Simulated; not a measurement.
Start of a relaxation of (Ti,W)N alloy cell TiWN2 (rock salt start), prepared with a machine-learned potential:

```yaml
crystal:
  lattice:
    - [0.00311, 4.32385, 4.32318]
    - [4.32629, 0.00000, 4.32629]
    - [4.32318, 4.32385, 0.00311]
  atoms:
    - { symbol: W, position: [0.00000, 0.00000, 0.00000] }
    - { symbol: W, position: [0.00000, 0.00000, 0.50000] }
    - { symbol: Ti, position: [0.00000, 0.50000, 0.00000] }
    - { symbol: Ti, position: [0.00000, 0.50000, 0.50000] }
    - { symbol: Ti, position: [0.50000, 0.00000, 0.00000] }
    - { symbol: W, position: [0.50000, 0.00000, 0.50000] }
    - { symbol: W, position: [0.50000, 0.50000, 0.00000] }
    - { symbol: Ti, position: [0.50000, 0.50000, 0.50000] }
    - { symbol: N, position: [0.24537, 0.25463, 0.24537] }
    - { symbol: N, position: [0.25000, 0.25312, 0.75000] }
    - { symbol: N, position: [0.25463, 0.74537, 0.25463] }
    - { symbol: N, position: [0.25000, 0.73885, 0.75000] }
    - { symbol: N, position: [0.75000, 0.26115, 0.25000] }
    - { symbol: N, position: [0.74537, 0.25463, 0.74537] }
    - { symbol: N, position: [0.75000, 0.74688, 0.25000] }
    - { symbol: N, position: [0.75463, 0.74537, 0.75463] }
```

Level of theory: PBE (plane waves to 420 eV, PAW). Spin–orbit coupling is left out; the runs are not spin-polarised. Its k-point mesh 5×5×5, Fermi–Dirac width 0.05 eV.

Held fixed: nothing of the cell; free forces relaxed under 0.03 eV/Å.

Task: What does it relax into, and how much energy is released?

Result: The energy falls by 0.087 eV, and the end has space group Imma, which the start had and the run cannot lower.

```yaml
crystal:
  lattice:
    - [0.01534, 4.29635, 4.29302]
    - [4.30836, 0.00000, 4.30836]
    - [4.29302, 4.29635, 0.01534]
  atoms:
    - { symbol: W, position: [0.00000, 0.00000, 0.00000] }
    - { symbol: W, position: [0.00000, 0.00000, 0.50000] }
    - { symbol: Ti, position: [0.00000, 0.50000, 0.00000] }
    - { symbol: Ti, position: [0.00000, 0.50000, 0.50000] }
    - { symbol: Ti, position: [0.50000, 0.00000, 0.00000] }
    - { symbol: W, position: [0.50000, 0.00000, 0.50000] }
    - { symbol: W, position: [0.50000, 0.50000, 0.00000] }
    - { symbol: Ti, position: [0.50000, 0.50000, 0.50000] }
    - { symbol: N, position: [0.24639, 0.25361, 0.24639] }
    - { symbol: N, position: [0.25000, 0.25683, 0.75000] }
    - { symbol: N, position: [0.25361, 0.74639, 0.25361] }
    - { symbol: N, position: [0.25000, 0.74315, 0.75000] }
    - { symbol: N, position: [0.75000, 0.25685, 0.25000] }
    - { symbol: N, position: [0.74639, 0.25361, 0.74639] }
    - { symbol: N, position: [0.75000, 0.74317, 0.25000] }
    - { symbol: N, position: [0.75361, 0.74639, 0.75361] }
```
